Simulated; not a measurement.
Consider the following.

End structure of a constructed model of the (111)A surface of zinc-blende ZnSe (in the relaxation 1 Se–Se bonds broke), Zn-terminated, 2x2 Se adatom at T4 (bottom of the slab: 2 H on 4 bottom sites):

```
CELL_PARAMETERS angstrom
      8.10981     0.00000     0.00000
     -4.05491     7.02331     0.00000
      0.00000     0.00000    30.50000
ATOMIC_POSITIONS crystal
  Se 0.99807 0.00140 0.32983
  Se 0.50158 0.99842 0.31494
  Se 0.00147 0.49853 0.31449
  Se 0.49860 0.50193 0.32983
  Zn 0.34808 0.15192 0.34907
  Zn 0.81588 0.18543 0.34858
  Zn 0.31457 0.68412 0.34858
  Zn 0.84916 0.65084 0.34996
  Se 0.33333 0.16667 0.43048
  Se 0.83333 0.16667 0.43048
  Se 0.33333 0.66667 0.43048
  Se 0.83333 0.66667 0.43048
  Zn 0.16667 0.33333 0.45762
  Zn 0.66667 0.33333 0.45762
  Zn 0.16667 0.83333 0.45762
  Zn 0.66667 0.83333 0.45762
  Se 0.16693 0.33307 0.54129
  Se 0.67334 0.34674 0.53846
  Se 0.15326 0.82666 0.53846
  Se 0.67383 0.82617 0.53839
  Zn 0.00302 0.00526 0.57163
  Zn 0.50032 0.99968 0.54977
  Zn 0.00277 0.49723 0.57143
  Zn 0.49474 0.49698 0.57163
  Se 0.00573 0.01081 0.65598
  Se 0.50030 0.99970 0.62709
  Se 0.00576 0.49424 0.65587
  Se 0.48919 0.49427 0.65598
  Zn 0.36488 0.13512 0.67858
  Zn 0.77098 0.13521 0.67859
  Zn 0.36479 0.72902 0.67859
  Zn 0.83360 0.66640 0.66096
  H  0.00520 0.99703 0.28136
  H  0.50297 0.49480 0.28136
  Se 0.50020 0.99980 0.73497
```

Slab: 35 atoms, 14.0 Å thick at the start with caps and adatoms; k 3x3x1, smearing 0.025 eV, dipole-corrected; 8 atoms held, the rest relaxed; start symmetry kept, larger cells not searched; no spin, no spin-orbit, no U. In PBE it lies 0.04 eV a 1x1 cell over the lowest computed structure of the same composition (2x2 Se adatom at H3).

Question: Give the highest filled level below the top vacuum level at the level the program with PBE.

Answer: 5.54 eV

Question: Estimate the gap of the slab on its k-mesh that PBE returns for this input.

Answer: 0.99 eV
